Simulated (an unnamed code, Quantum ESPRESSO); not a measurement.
A Quantum ESPRESSO input for a self-consistent single point of BaNiS2 (P4/nmm, 8 atoms in the cell) (DFT, LDA (PZ), plane waves, PSlibrary ultrasoft (LDA) pseudopotentials):

```fortran
&CONTROL
  calculation = 'scf'
  prefix = 'run'
  outdir = './work'
  pseudo_dir = './'
  tprnfor = .true.
  tstress = .true.
/
&SYSTEM
  ibrav = 6
  celldm(1) = 8.1797040969
  celldm(3) = 2.029575283706
  nat = 8
  ntyp = 3
  ecutwfc = 50
  ecutrho = 300
  occupations = 'smearing'
  smearing = 'fd'
  degauss = 0.0036749
/
&ELECTRONS
  conv_thr = 1e-10
/
ATOMIC_SPECIES
Ba   137.3270  Ba.pz-spn-rrkjus_psl.1.0.0.UPF
Ni    58.6934  Ni.pz-n-rrkjus_psl.1.0.0.UPF
S     32.0600  S.pz-n-rrkjus_psl.1.0.0.UPF
ATOMIC_POSITIONS {crystal}
Ba    0.0000000000    0.5000000000    0.1978400000
Ba    0.5000000000    0.0000000000    0.8021600000
Ni    0.5000000000    0.0000000000    0.4149300000
Ni    0.0000000000    0.5000000000    0.5850700000
S     0.5000000000    0.5000000000    0.5000000000
S     0.0000000000    0.0000000000    0.5000000000
S     0.5000000000    0.0000000000    0.1576400000
S     0.0000000000    0.5000000000    0.8423600000
K_POINTS {automatic}
6 6 3  0 0 0
```

**Question.** Give the unnamed-code input for the same structure, mesh, smearing and functional.

**Answer.** This is the input that was run; spellings and numerical settings could be chosen otherwise.

Unnamed-code input:
```yaml
# BaNiS2
crystal:
  lattice:
    - [4.32851300, 0.00000000, 0.00000000]
    - [0.00000000, 4.32851300, 0.00000000]
    - [0.00000000, 0.00000000, 8.78504300]
  atoms:
    - { symbol: Ba, position: [0.00000000, 0.50000000, 0.19784000] }
    - { symbol: Ba, position: [0.50000000, 0.00000000, 0.80216000] }
    - { symbol: Ni, position: [0.50000000, 0.00000000, 0.41493000] }
    - { symbol: Ni, position: [0.00000000, 0.50000000, 0.58507000] }
    - { symbol: S, position: [0.50000000, 0.50000000, 0.50000000] }
    - { symbol: S, position: [0.00000000, 0.00000000, 0.50000000] }
    - { symbol: S, position: [0.50000000, 0.00000000, 0.15764000] }
    - { symbol: S, position: [0.00000000, 0.50000000, 0.84236000] }
basis:
  ecutwfc: 420.0
kpoints:
  mp_grid:
    grid: [6, 6, 3]
hamiltonian:
  xc: lda
  pseudopotentials:
    paw: { folder: ./paw }
    kind: paw
scf:
  occupations:
    method: fermi_dirac
    width: 0.05
output:
  forces: true
  eigenvalues: true
  stress: true
```

Basis settings and potentials, where a program has them, do not carry over. This input uses DFT, LDA (PW92), plane waves, PAW files made with PBE. LDA parametrisations can differ slightly between programs.

The starting cell comes from a database of computed structures (which also holds hypothetical and non-ambient phases and stackings), without a prior relaxation at this level. Its lattice was rescaled by a random factor within 2.5 % of one.
